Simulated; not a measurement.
```
CELL_PARAMETERS angstrom
      3.44433     0.00000     0.00000
     -1.72216     2.98287     0.00000
      0.00000     0.00000    28.22262
ATOMIC_POSITIONS crystal
  Be 0.00000 0.00000 0.00027
  S  0.00000 0.00000 0.07538
  Be 0.66667 0.33333 0.10042
  S  0.66667 0.33333 0.17519
  Be 0.33333 0.66667 0.20016
  S  0.33333 0.66667 0.27498
  Be 0.00000 0.00000 0.29995
  S  0.00000 0.00000 0.37477
  Be 0.66667 0.33333 0.39973
  S  0.66667 0.33333 0.47455
  Be 0.33333 0.66667 0.49969
  S  0.33333 0.66667 0.57484
  Be 0.66667 0.33333 0.60006
  S  0.66667 0.33333 0.67517
  Be 0.33333 0.66667 0.70021
  S  0.33333 0.66667 0.77498
  Be 0.00000 0.00000 0.79995
  S  0.00000 0.00000 0.87476
  Be 0.66667 0.33333 0.89990
  S  0.66667 0.33333 0.97505
```

These are PBE (plane waves to 420 eV, PAW) values and carry that method's errors. No spin–orbit coupling; PBE gaps are too small against experiment. Its k-point mesh 9×9×2, Fermi–Dirac width 0.01 eV.

Q: Which polytype is this, and how does it compare with the cubic form?

A: BeS 10H (hcccchhcch), stacking ACBACBCBAC, hexagonality 40 %, space group P3m1 (a stacking that need not occur in nature); +2.3 meV/atom against 3C, layer spacing over a = 0.8194 (ideal 0.8165).
